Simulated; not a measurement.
A periodic model of amorphous Si14Zr8O44: The frame is taken from the quench, at a set temperature of 300 K (mean kinetic temperature of the stretch 347 K), run with the CHGNet potential and a short-range wall. O atoms were pushed apart under 1.9 Å during the dynamics, to hinder bonds among them. The volume is set by the preparation, not predicted. It is a model cell: composition and starting density were chosen by hand, and all elements were melted together. The stretch lasted under a few ps.

```yaml
crystal:
  lattice:
    - [9.70777, 0.00000, 0.00000]
    - [0.00000, 9.70777, 0.00000]
    - [0.00000, 0.00000, 9.70777]
  atoms:
    - { symbol: Si, position: [0.33534, 0.34292, 0.96275] }
    - { symbol: Si, position: [0.96499, 0.88792, 0.34083] }
    - { symbol: Si, position: [0.02916, 0.14639, 0.93219] }
    - { symbol: Si, position: [0.95700, 0.69445, 0.09106] }
    - { symbol: Si, position: [0.11912, 0.74419, 0.81988] }
    - { symbol: Si, position: [0.21119, 0.08146, 0.40991] }
    - { symbol: Si, position: [0.62147, 0.14835, 0.45589] }
    - { symbol: Si, position: [0.83204, 0.37416, 0.44281] }
    - { symbol: Si, position: [0.57463, 0.51941, 0.86598] }
    - { symbol: Si, position: [0.67364, 0.96472, 0.22820] }
    - { symbol: Si, position: [0.31773, 0.66127, 0.28844] }
    - { symbol: Si, position: [0.62969, 0.91640, 0.68456] }
    - { symbol: Si, position: [0.42460, 0.77210, 0.85732] }
    - { symbol: Si, position: [0.73486, 0.07247, 0.94470] }
    - { symbol: Zr, position: [0.24649, 0.90923, 0.14223] }
    - { symbol: Zr, position: [0.26234, 0.05043, 0.77035] }
    - { symbol: Zr, position: [0.80987, 0.39576, 0.07614] }
    - { symbol: Zr, position: [0.86325, 0.63021, 0.59009] }
    - { symbol: Zr, position: [0.13270, 0.40438, 0.69742] }
    - { symbol: Zr, position: [0.12095, 0.35562, 0.22787] }
    - { symbol: Zr, position: [0.59007, 0.65791, 0.15821] }
    - { symbol: Zr, position: [0.47765, 0.45171, 0.51725] }
    - { symbol: O, position: [0.27649, 0.07421, 0.56040] }
    - { symbol: O, position: [0.15418, 0.03926, 0.97881] }
    - { symbol: O, position: [0.29856, 0.31533, 0.12411] }
    - { symbol: O, position: [0.46501, 0.45385, 0.97240] }
    - { symbol: O, position: [0.77228, 0.22673, 0.48633] }
    - { symbol: O, position: [0.72296, 0.49148, 0.49732] }
    - { symbol: O, position: [0.19457, 0.41591, 0.89282] }
    - { symbol: O, position: [0.28494, 0.68351, 0.82524] }
    - { symbol: O, position: [0.20935, 0.53378, 0.28920] }
    - { symbol: O, position: [0.83296, 0.96901, 0.29333] }
    - { symbol: O, position: [0.44916, 0.58357, 0.35625] }
    - { symbol: O, position: [0.99601, 0.53240, 0.09577] }
    - { symbol: O, position: [0.37694, 0.71055, 0.13239] }
    - { symbol: O, position: [0.03420, 0.62078, 0.72029] }
    - { symbol: O, position: [0.36677, 0.21945, 0.85741] }
    - { symbol: O, position: [0.14119, 0.24048, 0.39153] }
    - { symbol: O, position: [0.61994, 0.00766, 0.54373] }
    - { symbol: O, position: [0.49166, 0.25187, 0.49103] }
    - { symbol: O, position: [0.65289, 0.03396, 0.79907] }
    - { symbol: O, position: [0.55696, 0.68920, 0.92478] }
    - { symbol: O, position: [0.65868, 0.46813, 0.19131] }
    - { symbol: O, position: [0.37763, 0.91458, 0.94244] }
    - { symbol: O, position: [0.72249, 0.22835, 0.99772] }
    - { symbol: O, position: [0.96136, 0.42490, 0.55735] }
    - { symbol: O, position: [0.79860, 0.72098, 0.11285] }
    - { symbol: O, position: [0.09338, 0.19269, 0.77319] }
    - { symbol: O, position: [0.67939, 0.97397, 0.06632] }
    - { symbol: O, position: [0.92762, 0.76143, 0.45415] }
    - { symbol: O, position: [0.60384, 0.10415, 0.28855] }
    - { symbol: O, position: [0.06768, 0.98937, 0.41835] }
    - { symbol: O, position: [0.04356, 0.81023, 0.20417] }
    - { symbol: O, position: [0.99354, 0.26280, 0.04916] }
    - { symbol: O, position: [0.89689, 0.04676, 0.89718] }
    - { symbol: O, position: [0.03277, 0.76295, 0.95955] }
    - { symbol: O, position: [0.28051, 0.45450, 0.58001] }
    - { symbol: O, position: [0.53432, 0.51346, 0.71338] }
    - { symbol: O, position: [0.72853, 0.49398, 0.91160] }
    - { symbol: O, position: [0.72654, 0.77896, 0.66577] }
    - { symbol: O, position: [0.59560, 0.82309, 0.28121] }
    - { symbol: O, position: [0.89824, 0.36933, 0.29193] }
    - { symbol: O, position: [0.47335, 0.84767, 0.71095] }
    - { symbol: O, position: [0.31028, 0.05816, 0.26452] }
    - { symbol: O, position: [0.26228, 0.80820, 0.33480] }
    - { symbol: O, position: [0.13635, 0.89081, 0.73410] }
```

All values below come from PBE, scalar-relativistic without spin-orbit coupling (plane waves to 420 eV, PAW). Sampling: the zone centre alone; Fermi-Dirac width 0.02 eV; no spin polarisation.

**Question.** What static pressure (without the ions' kinetic part) does the frame have on this sampling and cutoff?

**Answer.** -7.5 kbar

**Question.** Give the forces on the atoms.

**Answer.** 
```csv
atom,Fx,Fy,Fz
Si1,-0.86,0.83,0.48
Si2,0.43,-2.37,1.52
Si3,0.23,-0.94,-0.24
Si4,0.81,-0.03,1.08
Si5,1.11,-0.12,-3.03
Si6,-0.47,1.20,-0.47
Si7,-0.01,-0.23,-0.99
Si8,1.83,-0.35,1.25
Si9,-0.09,0.84,1.99
Si10,0.48,-0.83,2.51
Si11,-1.36,-1.05,-0.23
Si12,-0.36,-1.03,-1.14
Si13,-0.97,2.30,-0.10
Si14,0.28,0.21,-1.54
Zr15,1.73,-0.15,-0.54
Zr16,1.07,-0.06,-0.20
Zr17,0.09,-0.05,0.65
Zr18,-0.60,2.52,0.25
Zr19,-0.41,0.25,0.50
Zr20,0.97,1.85,-0.81
Zr21,0.83,-0.17,-0.09
Zr22,-0.26,0.51,1.04
O23,0.72,0.00,1.24
O24,-0.50,0.67,0.79
O25,-0.93,-0.34,-0.31
O26,-0.32,-0.64,-0.11
O27,-1.37,-1.12,-0.04
O28,-0.71,0.70,-0.54
O29,0.43,0.48,-0.66
O30,-1.15,0.03,0.51
O31,-1.02,-0.25,-0.17
O32,-1.19,0.44,-0.76
O33,1.79,0.16,0.47
O34,-0.59,-0.09,0.11
O35,-0.59,-0.03,0.03
O36,0.79,0.44,1.10
O37,0.24,-1.15,-0.58
O38,0.84,-0.87,-0.26
O39,0.01,-0.26,-0.05
O40,1.10,0.45,-0.20
O41,0.51,0.20,1.57
O42,-0.28,-0.20,-0.17
O43,-0.14,0.78,0.30
O44,-0.63,-0.78,0.48
O45,-0.41,-0.06,-0.11
O46,-1.04,-0.03,-0.44
O47,-1.37,-0.37,0.08
O48,-0.64,0.29,0.55
O49,-0.20,-0.42,-1.53
O50,-0.02,-0.28,-0.75
O51,0.22,0.65,1.52
O52,0.62,0.30,-0.72
O53,-1.07,0.03,-0.48
O54,0.64,-0.35,-0.07
O55,-0.33,0.43,0.70
O56,0.69,0.18,-0.89
O57,0.85,-0.29,-0.03
O58,-0.53,-0.40,-3.26
O59,1.56,-0.06,-0.53
O60,0.95,-0.29,0.11
O61,0.59,0.58,-0.59
O62,0.12,0.10,-0.51
O63,0.02,0.05,0.22
O64,-1.87,-0.32,0.76
O65,0.13,0.15,0.26
O66,-0.39,-1.65,1.08
```
(forces in eV/Å)
